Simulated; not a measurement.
**MoSe2 with two functionals**

Take MoSe2 in the 2H-MoS2 type structure (space group P6_3/mmc, No. 194; a = 3.2770 Å, c = 12.7310 Å; layered, stacked along the Cartesian z axis) as the base.

(Cell as relaxed with PBE-D3(BJ).)

Levels (PAW, earlier PAW set): PBE-D3(BJ) (420 eV, no SOC); r2SCAN+rVV10 (500 eV, no SOC).

Each level relaxes its own structure.

| quantity | PBE-D3(BJ) | r2SCAN+rVV10 |
|---|---|---|
| volume per atom | 19.73 Å³ | 20.64 Å³ |
| lattice parameter a | 3.277 Å | 3.305 Å |
| lattice parameter c | 12.731 Å | 13.091 Å |
| band gap | 0.74 eV | 0.98 eV |
| gap character | indirect, Γ → K–Γ (47 % along) | indirect, Γ → k = (0.182, 0.182, 0) in the run's primitive reciprocal basis |
| electron mass (principal values) | 0.47, 0.47, 0.67 mₑ | 0.50, 0.53, 0.77 mₑ |
| hole mass (principal values) | 0.75, 0.75, 1.6 mₑ | 0.83, 0.83, 1.2 mₑ |

PBE-D3(BJ)'s volume per atom lies 0.91 Å³ below r2SCAN+rVV10's (4.4 %); PBE-D3(BJ)'s lattice parameter a lies 0.028 Å below r2SCAN+rVV10's (0.8 %); PBE-D3(BJ)'s lattice parameter c lies 0.360 Å below r2SCAN+rVV10's (2.8 %); PBE-D3(BJ)'s band gap lies 0.24 eV below r2SCAN+rVV10's; they agree on the gap character: both gaps are indirect, from Γ to the same valley on the Γ–K line, and the small difference in its position comes from the k-points sampled. Neither level is exact; r2SCAN+rVV10 is the comparison here, not a measurement.

Masses are band curvatures over ±0.01 Å⁻¹ around the edge. No phonon test of stability was made.
